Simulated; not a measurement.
**WC-type MoN (1 0 0) on Si0.5Ge0.5, ordered in pairs of (001) planes (0 0 1) (film strained to the substrate, started from cuts of the bulks and a machine-learned relaxation)**

A periodic stack without vacuum, WC-type MoN (1 0 0) on Si0.5Ge0.5, ordered in pairs of (001) planes (0 0 1) (film strained to the substrate, started from cuts of the bulks and a machine-learned relaxation): substrate slab Ge6Si4, film Mo8N8, surface cells [[-1, -1], [1, 0]] and [[-1, 1], [-1, -1]], film strained by -2.5 and -1.7 %, outermost planes Ge/Ge and N/Mo as cut, which need not be the usual terminations and can put a slab off its formula.

The start was prepared with a machine-learned potential, and the result is one local minimum, with the in-plane cell held and forces under 0.04 eV/Å; the film can end far from its bulk form.

Level of theory: PBE (plane waves to 420 eV, PAW). Scalar-relativistic, without spin–orbit coupling; the runs are not spin-polarised; PBE gaps are too small against experiment. Its k-point mesh 8×8×1, Fermi–Dirac width 0.05 eV.

- interface area: 15.7 Å²
- period: 24.72 Å
- gaps between the outermost planes at the two interfaces: 1.73 and 1.91 Å
- Ge–Mo contacts across the interfaces within 1.22 times the sum of covalent radii: 5, mean 2.76 Å
- Ge–N contacts across the interfaces within 1.22 times the sum of covalent radii: 1, mean 2.00 Å

```yaml
crystal:
  lattice:
    - [3.95814, -0.00072, -0.02525]
    - [0.00021, 3.96278, -0.06330]
    - [-0.80825, 0.92305, 24.70915]
  atoms:
    - { symbol: Ge, position: [0.96508, 0.79407, 0.03499] }
    - { symbol: Ge, position: [0.48152, 0.78818, 0.09950] }
    - { symbol: Ge, position: [0.02513, 0.76650, 0.26661] }
    - { symbol: Ge, position: [0.53983, 0.76077, 0.32631] }
    - { symbol: Ge, position: [0.08206, 0.72461, 0.49409] }
    - { symbol: Ge, position: [0.59535, 0.86319, 0.54850] }
    - { symbol: Si, position: [0.49773, 0.28064, 0.15624] }
    - { symbol: Si, position: [0.01105, 0.27376, 0.21010] }
    - { symbol: Si, position: [0.55379, 0.25358, 0.38285] }
    - { symbol: Si, position: [0.06713, 0.23304, 0.43675] }
    - { symbol: Mo, position: [0.61817, 0.09752, 0.65097] }
    - { symbol: Mo, position: [0.11945, 0.59468, 0.65375] }
    - { symbol: N, position: [0.61177, 0.59908, 0.61838] }
    - { symbol: N, position: [0.11111, 0.09652, 0.62320] }
    - { symbol: Mo, position: [0.89286, 0.33001, 0.75293] }
    - { symbol: Mo, position: [0.39523, 0.83381, 0.75335] }
    - { symbol: N, position: [0.88590, 0.83583, 0.72003] }
    - { symbol: N, position: [0.38569, 0.33792, 0.72044] }
    - { symbol: Mo, position: [0.17181, 0.56782, 0.85614] }
    - { symbol: Mo, position: [0.66889, 0.07160, 0.85658] }
    - { symbol: N, position: [0.16089, 0.07465, 0.82123] }
    - { symbol: N, position: [0.66215, 0.57382, 0.82122] }
    - { symbol: Mo, position: [0.44384, 0.80554, 0.95503] }
    - { symbol: Mo, position: [0.94490, 0.30479, 0.95774] }
    - { symbol: N, position: [0.43704, 0.30949, 0.92604] }
    - { symbol: N, position: [0.93575, 0.80993, 0.92259] }
```
